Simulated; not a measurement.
Band offset of CdS/CdSe (110) on CdSe by the potential line-up, from a (110) superlattice of 7 layers of CdS and 7 of CdSe (both in the zinc blende type), in-plane lattice that of CdSe; the cell holds Cd14S7Se7 (CdS and CdSe held in this type, which need not be the stable form). Offsets are the edge of CdSe less that of CdS.

Levels used, each named beside its values: PBE (plane waves to 420 eV, PAW); HSE06 (plane waves to 420 eV, PAW). Geometries and values that name no level are of the first. No spin–orbit coupling; PBE gaps are too small against experiment. Its k-point mesh 6×4×1, Fermi–Dirac width 0.01 eV. HSE06 ran on meshes of its own (4×3×1, 5×3×5); its edges and gaps are taken over the mesh and over extra points off it, mostly where PBE has its edges.

```csv
quantity (eV),CdS,CdSe
valence edge over the bulk's mean potential (HSE06),0.080,-0.226
conduction edge over the same (HSE06),1.730,1.184
```

In the superlattice the mean electrostatic potential energy in CdSe lies +0.566 eV against that in CdS (PBE).

### Question
Work out the offsets.

### Answer
Valence: -0.226 − (0.080) + (+0.566) = +0.26 eV. Conduction: 1.184 − (1.730) + (+0.566) = +0.02 eV.
